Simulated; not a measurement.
A computed series for Bi2Se3: alloy series

Start from Bi$_{2}$Se$_{3}$ in the Bi2Te3 type structure (space group R-3m, No. 166; a = 4.1443 Å, c = 28.4480 Å (hexagonal axes)).

The other end (x = 1) is Bi₂Te₃ (space group R-3m, No. 166): 33.65 Å³/atom, gap 0.26 eV.

Te replaces a fraction x of Se; each row is one arrangement (x, atoms in the cell, starting space group or random), fully relaxed.

The values are results of Kohn–Sham DFT with the PBE-D3(BJ) functional, run with PAW and 420 eV plane waves, no SOC, not measurements.

```csv
Te fraction x,volume per atom (Å³/atom)
0,28.210
"0.167 (R3m, 10 atoms)",?
"0.333 (R-3m, 5 atoms)",29.948
"0.5 (C2/m, 10 atoms)",30.977
"0.5 (P2/m, 10 atoms)",30.927
"0.667 (P2/m, 10 atoms)",31.900
1,33.652
```

**Question.** Fit V(x) = (1 − x) V(0) + x V(1) − b x(1 − x) with the ends held (b = 0 is Vegard's rule) to the rows shown and predict the withheld row.

**Answer.** Least squares on the printed values gives b = -0.03 Å³/atom, against 29.119 Å³/atom from the straight line alone (largest residual 0.082 Å³/atom); this predicts 29.123 Å³/atom, and the run gives 29.035 Å³/atom, 0.088 lower.

Each cell is one ordered arrangement of few atoms, which overstates ordering effects compared with a random alloy. Spin-orbit coupling, missing from the scalar runs, can matter with Bi and Te. Stability against distortions was not tested. A zero or small gap of Bi4TeSe5, Bi2Se3, Bi2Te3 and Bi4Te3Se3 can be the functional's error rather than a property of the material.
